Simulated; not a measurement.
A 32-atom cell of (Al,B)As started in the zinc blende structure, site fractions Al 0.938, B 0.062, short-range order -0.07 among the nearest mixed sites of the first mixed sublattice (0 is random, a negative value favours unlike neighbours), space group I-43m at the end, an ordered arrangement that its symmetry holds. The mixed sublattice has 16 sites.

The mixing enthalpy is taken against the end members in the zinc blende type, relaxed in the same cell and mesh.

All values below come from PBE (plane waves to 420 eV, PAW). No spin–orbit coupling; PBE gaps are too small against experiment. Its k-point mesh 3×3×3, Fermi–Dirac width 0.01 eV.

```json
[
 {"cell": "AlAs", "energy at zero smearing (eV)": "-86313.852"},
 {"cell": "AsB", "energy at zero smearing (eV)": "-80193.682"},
 {"cell": "Al15As16B", "energy at zero smearing (eV)": "-85930.349"}
]
```

Work out the mixing enthalpy per mixed site and the interaction parameter Ω of a regular solution.

With x = 1/16 of the second end member, ΔH = [-85930.349 − 15/16 × (-86313.852) − 1/16 × (-80193.682)] / 16 = 62.0 meV against the separate end members. Ω = ΔH / x(1 − x) = 1058 meV.
